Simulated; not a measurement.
## Response to strain in BeSe

Start from BeSe in the zinc blende structure (space group F-43m, No. 216; a = 5.129 Å). Axes: x, y, z lie along the cube axes.

Strains are applied to the cell and any free atomic positions relax; under biaxial strain the out-of-plane vector relaxes too.

All numbers come from plane-wave PAW DFT at the PBEsol level (unnamed code 420 eV), without spin-orbit coupling.

Candidates:
(a) biaxial strain +2.50 %, plane normal [001], relaxed out of plane
(b) biaxial strain −3.00 %, plane normal [001], relaxed out of plane
(c) biaxial strain −2.50 %, plane normal [001], relaxed out of plane

Question: Order them by out-of-plane strain, lowest first.

Answer: (a) biaxial strain +2.50 %, plane normal [001], relaxed out of plane (-2.10 %), (c) biaxial strain −2.50 %, plane normal [001], relaxed out of plane (+1.99 %), (b) biaxial strain −3.00 %, plane normal [001], relaxed out of plane (+2.38 %)

No phonon test of stability was made.
